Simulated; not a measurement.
The starting structures come from a database of crystals and need not be the phases stable at ambient conditions.

**Evanescent states of LiHF₂ (R-3m, not sure to be the ambient phase, 4 atoms a cell, 8.5 Å³ an atom, -2 GPa at this level) along the normal of (001)**

Level of theory: r2SCAN (plane waves, PAW).

No gap correction and no spin-orbit coupling.

Energies count from the valence-band top; κ is the least over a 12×12 mesh across the current.

```
E (eV)  κ (1/Å)  where
------  -------  -----
0.20      0.235  off Γ
0.60      0.328      Γ
1.00      0.391      Γ
1.40      0.438      Γ
1.80      0.475      Γ
2.20        ___      Γ
2.60        ___      Γ
3.00        ___      Γ
3.40        ___      Γ
3.80        ___      Γ
4.20        ___      Γ
4.60        ___      Γ
5.00        ___      Γ
5.40        ___      Γ
5.80        ___      Γ
6.20        ___      Γ
6.60        ___      Γ
7.00      0.490      Γ
7.40      0.456      Γ
7.80      0.412      Γ
8.20      0.351      Γ
8.60      0.261      Γ
```

**Question.** Some entries are withheld; supply them.

**Answer.** 
- 2.20, κ (1/Å): 0.504
- 2.60, κ (1/Å): 0.527
- 3.00, κ (1/Å): 0.544
- 3.40, κ (1/Å): 0.557
- 3.80, κ (1/Å): 0.566
- 4.20, κ (1/Å): 0.571
- 4.60, κ (1/Å): 0.572
- 5.00, κ (1/Å): 0.570
- 5.40, κ (1/Å): 0.563
- 5.80, κ (1/Å): 0.553
- 6.20, κ (1/Å): 0.537
- 6.60, κ (1/Å): 0.517
